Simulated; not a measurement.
A 63-atom cell of Sb on the Mg site + O vacancy in rock-salt MgO, charge 0, off equilibrium (a step of a relaxation). Calculation: PBE, PAW (plane waves to 420 eV). 2×2×2 shifted k-points, spin-polarised from a moment of 1 μB. The relaxation began from host sites, with small random moves.

```
63
Lattice="8.507 0.000 0.000 0.000 8.507 0.000 0.000 0.000 8.507" Properties=species:S:1:pos:R:3 pbc="T T T"
Sb     0.005     0.007     0.146
Mg     0.027     2.138     2.128
Mg     2.122    -0.009     2.162
Mg     2.167     2.130    -0.003
O     -0.009     2.180     0.011
O      2.174     0.018    -0.009
O      2.108     2.143     2.099
Mg    -0.008     0.003     4.217
Mg    -0.034     2.153     6.349
Mg     2.111    -0.005     6.338
Mg     2.123     2.136     4.263
O      0.012     0.027     6.294
O     -0.009     2.132     4.287
O      2.132    -0.027     4.266
O      2.131     2.125     6.398
Mg    -0.001     4.240    -0.003
Mg    -0.027     6.355     2.138
Mg     2.123     4.269     2.122
Mg     2.121     6.340     0.017
O     -0.010     4.270     2.126
O      0.015     6.297    -0.039
O      2.121     4.262    -0.008
O      2.127     6.368     2.085
Mg    -0.004     4.255     4.259
Mg    -0.028     6.333     6.373
Mg     2.123     4.252     6.376
Mg     2.130     6.387     4.256
O      0.002     4.241     6.387
O     -0.020     6.378     4.284
O      2.125     4.267     4.244
O      2.128     6.378     6.386
Mg     4.239    -0.003     0.004
Mg     4.251     2.132     2.135
Mg     6.371    -0.010     2.202
Mg     6.338     2.129     0.043
O      4.246     0.001     2.120
O      4.248     2.127    -0.006
O      6.285    -0.015    -0.045
O      6.356     2.110     2.082
Mg     4.267    -0.003     4.251
Mg     4.257     2.125     6.376
Mg     6.378     0.022     6.376
Mg     6.376     2.135     4.242
O      4.238     0.001     6.383
O      4.249     2.127     4.247
O      6.367     0.002     4.235
O      6.388     2.123     6.381
Mg     4.254     4.254    -0.007
Mg     4.264     6.384     2.127
Mg     6.374     4.244     2.121
Mg     6.347     6.393    -0.023
O      4.257     4.253     2.128
O      4.252     6.383    -0.003
O      6.381     4.251    -0.005
O      6.392     6.415     2.123
Mg     4.252     4.260     4.249
Mg     4.250     6.383     6.380
Mg     6.368     4.243     6.378
Mg     6.378     6.379     4.252
O      4.252     4.253     6.376
O      4.257     6.379     4.247
O      6.372     4.250     4.246
O      6.385     6.374     6.388
```

Task: Which atoms (counted from 1) feel the largest forces, and how much energy is released by the end of this relaxation?

Result: 
```
atom     Fx     Fy     Fz  size (eV/Å)
----  -----  -----  -----  -----------
O5     0.05   1.71  -0.31         1.74
O6     1.63  -0.12  -0.15         1.64
O21   -0.19  -1.52  -0.01         1.53
Sb1   -0.27  -0.26   1.42         1.47
O38   -1.36   0.15   0.07         1.37
O12   -0.20  -0.17  -1.11         1.14
```
Relaxation lowers the energy by 1.21 eV.
